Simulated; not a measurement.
Starting geometry of a relaxation of a model of amorphous Si24O50Ti, as a machine-learned potential (CHGNet) left it. It is a model cell: composition and starting density were chosen by hand, and all elements were melted together.

```
TiO50Si24
1.0
   10.40554     0.00000     0.00000
    0.00000    10.40554     0.00000
    0.00000     0.00000    10.40554
Si O Ti
24 50 1
Direct
  0.84907   0.50210   0.53470
  0.42217   0.84305   0.36012
  0.07630   0.30318   0.16078
  0.68953   0.92886   0.35583
  0.48336   0.58630   0.29550
  0.78931   0.67318   0.31651
  0.38241   0.41785   0.70034
  0.47724   0.20101   0.00225
  0.82399   0.03441   0.78858
  0.40415   0.12833   0.73120
  0.46735   0.67331   0.01733
  0.03365   0.20115   0.42852
  0.60980   0.59065   0.68055
  0.95147   0.72207   0.05774
  0.03028   0.88943   0.85705
  0.00768   0.48056   0.94678
  0.57847   0.87733   0.81630
  0.56630   0.44282   0.89958
  0.35854   0.30964   0.26733
  0.06059   0.15600   0.89315
  0.29043   0.08239   0.45769
  0.07707   0.37341   0.68414
  0.54778   0.93069   0.11414
  0.18593   0.67802   0.94519
  0.85958   0.70175   0.17981
  0.42168   0.63298   0.15792
  0.09937   0.20435   0.03985
  0.58010   0.57060   0.99049
  0.79255   0.81507   0.38998
  0.15880   0.52646   0.92676
  0.54291   0.06548   0.04297
  0.67795   0.91928   0.19595
  0.11888   0.22949   0.76723
  0.59307   0.30122   0.96070
  0.48457   0.98614   0.75411
  0.14593   0.09680   0.40683
  0.37198   0.19466   0.37718
  0.30748   0.08764   0.61398
  0.99219   0.25223   0.28405
  0.07522   0.30277   0.53660
  0.41578   0.25856   0.13145
  0.12379   0.01044   0.88900
  0.44162   0.43609   0.31689
  0.55797   0.87999   0.42556
  0.22991   0.43521   0.67647
  0.93559   0.85881   0.98258
  0.44940   0.27244   0.67395
  0.54104   0.82387   0.98514
  0.78261   0.35826   0.51616
  0.21173   0.34980   0.22955
  0.91691   0.11692   0.48857
  0.47234   0.52982   0.62630
  0.71328   0.94140   0.85527
  0.37800   0.16627   0.88436
  0.73073   0.60062   0.58409
  0.58155   0.73724   0.74542
  0.11093   0.71503   0.08170
  0.87446   0.56720   0.39222
  0.93299   0.92950   0.73841
  0.90067   0.13176   0.88639
  0.31421   0.93139   0.42289
  0.99711   0.41955   0.09231
  0.66151   0.48112   0.78311
  0.97832   0.39471   0.82230
  0.40476   0.68910   0.38674
  0.69484   0.07967   0.39308
  0.41588   0.44392   0.85363
  0.63936   0.61614   0.29744
  0.12236   0.76523   0.82964
  0.34047   0.70289   0.93456
  0.42819   0.88726   0.20480
  0.97958   0.49824   0.61824
  0.91496   0.60782   0.95457
  0.74417   0.11628   0.68188
  0.76375   0.18289   0.52061
```

Method: PBE, scalar-relativistic without spin-orbit coupling (plane waves to 420 eV, PAW). Sampling: the zone centre alone; Fermi-Dirac width 0.02 eV; no spin polarisation. The cell may change its shape at fixed volume.

Cut-offs for bonds: Si-Si 2.60 Å, Si-O 1.98 Å, Si-Ti 2.78 Å, O-O 1.58 Å, O-Ti 2.49 Å, Ti-Ti 3.12 Å. Two cations that share two anions don't count as bonded, nor two that share one unless they lie closer than Si-Si 2.38 Å, Si-Ti 2.71 Å, Ti-Ti 3.04 Å.

What does the relaxation do?

The energy falls by 27 meV/atom in 25 steps, and the largest force component goes from 0.36 to 0.022 eV/Å. Self-consistency was reached. Stress components of up to 0.3 GPa stay. Mean coordination at one set of cut-offs (metal atoms count anions alone where O, N, F or Cl are present): Si 4.04 to 4.04, O 2.02 to 2.02, Ti 4.00 to 4.00.

Which 6 atoms move most, and how (Å, apart from the cell's own change and a common shift)?


| atom | dx | dy | dz |
|---|---|---|---|
| O64 | -0.47 | -0.35 | 0.76 |
| Si20 | -0.47 | 0.56 | -0.08 |
| Si22 | 0.37 | 0.07 | -0.52 |
| O42 | -0.31 | 0.53 | -0.18 |
| O40 | 0.44 | 0.12 | -0.44 |
| O33 | -0.27 | 0.48 | -0.14 |
